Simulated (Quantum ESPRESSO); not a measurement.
Input and output of a self-consistent single point for SiO₂ (I-42m, 24 atoms in the cell) (Quantum ESPRESSO).

Level of theory: LDA (PZ), GBRV 1.5 ultrasoft (LDA) pseudopotentials (plane waves; Quantum ESPRESSO 7.5).

```xyz
24
Lattice="-4.4822 4.4822 4.0279 4.4822 -4.4822 4.0279 4.4822 4.4822 -4.0279" Properties=species:S:1:pos:R:3 pbc="T T T"
Si    -1.8383     3.9190     2.5639
Si    -0.5632     6.3205     1.4641
Si     1.8383     5.0455     2.5639
Si     0.5632     2.6440     1.4641
Si     2.6440     0.5632     1.4641
Si     3.9190    -1.8383     2.5639
Si     6.3205    -0.5632     1.4641
Si     5.0455     1.8383     2.5639
O      0.0000     2.5399     0.0000
O      2.5399     0.0000     0.0000
O      0.0000     6.4246     0.0000
O      6.4246     0.0000     0.0000
O     -1.3035     1.3035     6.2138
O      1.3035     1.3035     1.8420
O      1.3035    -1.3035     6.2138
O      3.1787     3.1787    -2.1859
O     -0.6254     2.8964     2.4779
O     -1.5858     5.1076     1.5500
O      0.6254     6.0681     2.4779
O      1.5858     3.8569     1.5500
O      3.8569     1.5858     1.5500
O      2.8964    -0.6254     2.4779
O      5.1076    -1.5858     1.5500
O      6.0681     0.6254     2.4779
```

Reference input (self-consistent single point, DFT, LDA (PZ), plane waves, GBRV 1.5 ultrasoft (LDA) pseudopotentials): ecutwfc = 40 Ry; ecutrho = 200 Ry; occupations = fixed; potentials = {Si: si_lda_v1.uspp.F.UPF, O: o_lda_v1.2.uspp.F.UPF}; K_POINTS = automatic 4 4 4 0 0 0; nbnd = 72; conv_thr = 1e-10 Ry; mixing_beta = 0.3. This run's input differs from it in these lines:

```diff
@@ -11,4 +11,4 @@
    ntyp = 2
-   ecutwfc = 40
-   ecutrho = 200
+   ecutwfc = 16
+   ecutrho = 80
    occupations = 'fixed'
```

Log, with long lists cut:

```
     Self-consistent Calculation

     iteration #  1     ecut=    16.00 Ry     beta= 0.30

     negative rho (up, down):  1.674E-03 0.000E+00

     total energy              =    -585.69391842 Ry
     estimated scf accuracy    <       2.21126185 Ry

     iteration #  2     ecut=    16.00 Ry     beta= 0.30

     negative rho (up, down):  3.193E-03 0.000E+00

     total energy              =    -585.46431711 Ry
     estimated scf accuracy    <       0.81066393 Ry

     iteration #  3     ecut=    16.00 Ry     beta= 0.30

     negative rho (up, down):  4.419E-03 0.000E+00

     total energy              =    -585.45066260 Ry
     estimated scf accuracy    <       0.09568437 Ry

   [... 8 blocks of this kind left out ...]

     iteration # 12     ecut=    16.00 Ry     beta= 0.30

     negative rho (up, down):  3.370E-03 0.000E+00

     total energy              =    -585.45359950 Ry
     estimated scf accuracy    <          4.0E-10 Ry

     iteration # 13     ecut=    16.00 Ry     beta= 0.30

     negative rho (up, down):  3.340E-03 0.000E+00
     End of self-consistent calculation

     highest occupied, lowest unoccupied level (ev):     1.7780    6.9351

!    total energy              =    -585.45360013 Ry
     estimated scf accuracy    <          2.7E-11 Ry

     convergence has been achieved in  13 iterations

     negative rho (up, down):  3.340E-03 0.000E+00

     Forces acting on atoms (cartesian axes, Ry/au):

     atom    1 type  1   force =     0.00445097    0.00053188   -0.00160853
     atom    2 type  1   force =     0.00053188   -0.00445097    0.00160853
     atom    3 type  1   force =    -0.00445097   -0.00053188   -0.00160853
     atom    4 type  1   force =    -0.00053188    0.00445097    0.00160853
     atom    5 type  1   force =     0.00445097   -0.00053188    0.00160853
     atom    6 type  1   force =     0.00053188    0.00445097   -0.00160853
   [... lines left out ...]
     Total force =     0.294614     Total SCF correction =     0.000023
   [... lines left out ...]

     negative rho (up, down):  3.340E-03 0.000E+00
          total   stress  (Ry/bohr**3)                   (kbar)     P=    -1778.56
  -0.01210186   0.00000000   0.00000000        -1780.25        0.00        0.00
   0.00000000  -0.01210186   0.00000000            0.00    -1780.25        0.00
  -0.00000000   0.00000000  -0.01206751           -0.00        0.00    -1775.19

   JOB DONE.
```

The run converged in 13 iterations. Against the reference run the free energy goes up by 6.12 eV/atom, the pressure goes from 11.14 to -177.9 GPa, the largest force goes from 0.912 to 2.236 eV/Å and the gap on the mesh goes from 5.976 to 5.157 eV.

The starting cell comes from a database of computed structures (which also holds hypothetical and non-ambient phases and stackings), without a prior relaxation at this level. Its lattice was rescaled by a random factor within 2.5 % of one. The largest force in this geometry is 0.912 eV/Å at the reference cutoff. At the lowered cutoff the forces and the pressure carry the error of an incomplete plane-wave basis.

Cost on one core of a shared machine: roughly 90 s.
